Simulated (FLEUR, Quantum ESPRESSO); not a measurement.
A Quantum ESPRESSO input for a self-consistent single point of Be (P-1, 2 atoms in the cell) (DFT, PBE, plane waves, SSSP 1.1.2 efficiency (PBE) pseudopotentials):

```fortran
&CONTROL
 calculation = 'scf'
 prefix = 'be'
 outdir = './out'
 pseudo_dir = './'
 tprnfor = .true.
 tstress = .true.
/
&SYSTEM
 ibrav = 0
 nat = 2
 ntyp = 1
 ecutwfc = 40
 ecutrho = 320
 occupations = 'smearing'
 smearing = 'gauss'
 degauss = 0.019992
/
&ELECTRONS
 conv_thr = 1.0d-8
/
ATOMIC_SPECIES
Be     9.0122  be_pbe_v1.4.uspp.F.UPF
CELL_PARAMETERS {angstrom}
   2.21948400     0.00000000     0.00000000
  -1.10974200     1.92213000     0.00000000
   0.00000000     0.00000000     3.50261800
ATOMIC_POSITIONS {crystal}
Be    0.33279000    0.66980700    0.75033900
Be    0.66721000    0.33019300    0.24966100
K_POINTS {automatic}
13 13 8  0 0 0
```

Translate this input to FLEUR.

One input that does it (others would too):

Input of the input generator:

```
scf Be
&input film=f /
2.2194842729 -0.0000000633 0.0000000000
-1.1097420816 1.9221297953 0.0000000000
0.0000000000 0.0000000000 3.5026180000
1.8897261246
1.0 1.0 1.0

2
4 0.3327900000 0.6698070000 0.7503390000
4 0.6672100000 0.3301930000 0.2496610000

&comp jspins=1 /
&kpt div1=13 div2=13 div3=8 gamma=t /
&end /
```

```xml
<?xml version="1.0" encoding="UTF-8" standalone="no"?>
<fleurInput fleurInputVersion="0.39">
   <comment>
      scf Be                                                                                              
   </comment>
   <calculationSetup>
      <cutoffs Kmax="4.1" Gmax="16.4" GmaxXC="16.4" numbands="0"/>
      <scfLoop itmax="100" minDistance="0.00001" maxIterBroyd="15" imix="Anderson" alpha="0.05" precondParam="0.0" spinf="2.0"/>
      <coreElectrons ctail="T" frcor="F" kcrel="0" coretail_lmax="0"/>
      <xcFunctional name="pbe" relativisticCorrections="F"/>
      <magnetism jspins="1"/>
      <soc l_soc="F" theta="0.0" phi="0.0" spav="F"/>
      <expertModes spex="0" secvar="F"/>
      <geometryOptimization l_f="T" forcealpha="1.0" forcemix="BFGS" epsdisp="0.00001" epsforce="0.00001"/>
      <ldaU l_linMix="F" mixParam="0.05" spinf="1.0"/>
   </calculationSetup>
   <cell>
      <bzIntegration valenceElectrons="4.0" mode="gauss" fermiSmearingEnergy="0.00999582">
         <kPointListSelection listName="default-1"/>
         <!-- k-points included here -->
         <xi:include xmlns:xi="http://www.w3.org/2001/XInclude" href="kpts.xml"> </xi:include>
      </bzIntegration>
      <!-- symmetry operations included here -->
      <xi:include xmlns:xi="http://www.w3.org/2001/XInclude" href="sym.xml"> </xi:include>
      <bulkLattice scale="1.0">
         <bravaisMatrix>
            <row-1>    4.1942174136379657    -0.0000001196196637     0.0000000000000000</row-1>
            <row-2>   -2.0971086031675052     3.6322988890504604     0.0000000000000000</row-2>
            <row-3>    0.0000000000000000     0.0000000000000000     6.6189887390942026</row-3>
         </bravaisMatrix>
      </bulkLattice>
   </cell>
   <atomSpecies>
      <species name="Beryllium (Be)" element="Be" atomicNumber="4">
         <mtSphere radius="1.90" gridPoints="671" logIncrement="0.015"/>
         <atomicCutoffs lmax="8" lnonsphr="6"/>
         <electronConfig flipSpins="F">
            <coreConfig>(1s1/2)</coreConfig>
            <valenceConfig>(2s1/2)</valenceConfig>
         </electronConfig>
         <energyParameters s="2" p="2" d="3" f="4"/>
      </species>
   </atomSpecies>
   <atomGroups>
      <atomGroup species="Beryllium (Be)">
         <relPos label="                   1">.3327900000 -.3301930000 -.2496610000</relPos>
         <relPos label="                   2">-.3327900000 .3301930000 .2496610000</relPos>
         <force calculate="T" relaxXYZ="TTT"/>
      </atomGroup>
   </atomGroups>
   <output dos="F" band="F" slice="F">
      <checks vchk="F" cdinf="F"/>
      <bandDOS minEnergy="-.5*Htr" maxEnergy="0.5*Htr" sigma="0.015" storeEVData="T"/>
      <vacuumDOS vacdos="F" integ="F" star="F" nstars="0" locx1="0.0" locy1="0.0" locx2="0.0" locy2="0.0" nstm="0" tworkf="0.0"/>
      <unfoldingBand unfoldBand="F" supercellX="1" supercellY="1" supercellZ="1"/>
      <plotting iplot="0" polar="F">
         <plot TwoD="T" vec1="  1.0  0.0  0.0" vec2="  0.0  1.0  0.0" vec3="  0.0  0.0  1.0" zero="  0.0  0.0  0.0" file="plot"/>
      </plotting>
      <chargeDensitySlicing numkpt="0" minEigenval="0.0" maxEigenval="0.0" nnne="0" pallst="F"/>
      <specialOutput eonly="F"/>
      <magneticCircularDichroism mcd="F" energyLo="-10.0" energyUp="0.0"/>
   </output>
  <!-- We include the file relax.xml here to enable relaxations (see documentation) -->
  <xi:include xmlns:xi="http://www.w3.org/2001/XInclude" href="relax.xml"> <xi:fallback/> </xi:include>
</fleurInput>
```

Basis, cutoffs, solver keys and any potentials are the target program's own. This input uses DFT, PBE, all-electron FLAPW (FLEUR), scalar-relativistic valence.

The starting cell comes from a database of computed structures (which also holds hypothetical and non-ambient phases and stackings), without a prior relaxation at this level. Its atoms were displaced at random from the sites of space group no. 194. For this run, on top of that: lattice scaled by 0.98.
